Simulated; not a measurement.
Response to strain in GeS

Consider GeS in the GeS type structure (space group Pnma, No. 62; a = 10.097 Å, b = 3.644 Å, c = 4.019 Å; layered, stacked along the Cartesian x axis). Axes: x, y, z lie along a, b, c of the conventional cell.

Strains are applied to the cell and any free atomic positions relax; under biaxial strain the out-of-plane vector relaxes too.

Calculations: PBEsol-D3(BJ)/PAW, no SOC.

Notes on the quantities. band gap: an upper bound: an edge found on the path is not a true extremum; the base alone; pressure: mean of the normal stresses, compression positive.

```json
[
 {"change": "base", "volume per atom": "18.49 Å³", "band gap": "0.56 eV", "pressure": "0.00 GPa"},
 {"change": "biaxial strain +3.90 %, plane normal [001], relaxed out of plane", "volume per atom": "19.33 Å³", "band gap": "0.52 eV", "pressure": "-1.86 GPa"},
 {"change": "isotropic strain −0.53 %", "volume per atom": "18.19 Å³", "band gap": "0.48 eV", "pressure": "(withheld)"},
 {"change": "uniaxial strain ε_xx = +4.84 %", "volume per atom": "19.38 Å³", "band gap": "0.29 eV", "pressure": "-1.14 GPa"}
]
```

### Question
Fill in the withheld entries from the trend.

### Answer

- isotropic strain −0.53 %, pressure: 0.86 GPa

Whether these cells are dynamically stable was not tested. The D3 term's C6 switches between coordination references near this geometry, which can add small steps to energies. A zero or small gap of GeS under uniaxial strain ε_xx = +4.84 % can be the functional's error rather than a property of the material.
